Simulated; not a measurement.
Consider AlSb in the zinc blende structure (space group F-43m, No. 216; a = 6.226 Å). Axes: x, y, z lie along the cube axes.

Now apply this change: uniaxial strain ε_yy = −1.06 %, all other strain components held at zero, atoms relaxed at fixed cell.

Levels (PAW): PBE (420 eV, no SOC); r2SCAN (500 eV, no spin-orbit coupling).

The geometry is relaxed with PBE.

| Item | Result |
|---|---|
| PBE electron mass | 1.1 mₑ along k, 0.22 mₑ across (off the special points) |
| PBE lowest conduction level above the VBM at special points | M 1.21 eV; N 1.23 eV; X 1.27 eV; Γ 1.32 eV |
| PBE smallest direct gap | 1.32 eV |
| PBE gap character | indirect, Γ → Γ–M (85 % along) |

Question: What does r2SCAN give at this geometry for the electron mass, lowest conduction level above the VBM at special points, smallest direct gap and gap character?

Answer: The electron mass becomes 1.0 mₑ along k, 0.22 mₑ across (off the special points) (PBE: 1.1 mₑ along k, 0.22 mₑ across (off the special points)); the lowest conduction level above the VBM at special points becomes M 1.47 eV; N 1.61 eV; X 1.53 eV; Γ 1.89 eV (PBE: M 1.21 eV; N 1.23 eV; X 1.27 eV; Γ 1.32 eV); the smallest direct gap rises by 0.57 eV to 1.89 eV; the gap character remains indirect, Γ → Γ–M (85 % along).

Single points use the geometry relaxed with PBE. With Sb present, leaving out spin-orbit coupling can change the band edges. Masses are band curvatures over ±0.01 Å⁻¹ around the edge. Along k means along the line from Γ to the band edge. Stability against distortions was not tested. k-point labels follow each cell's own Brillouin zone.
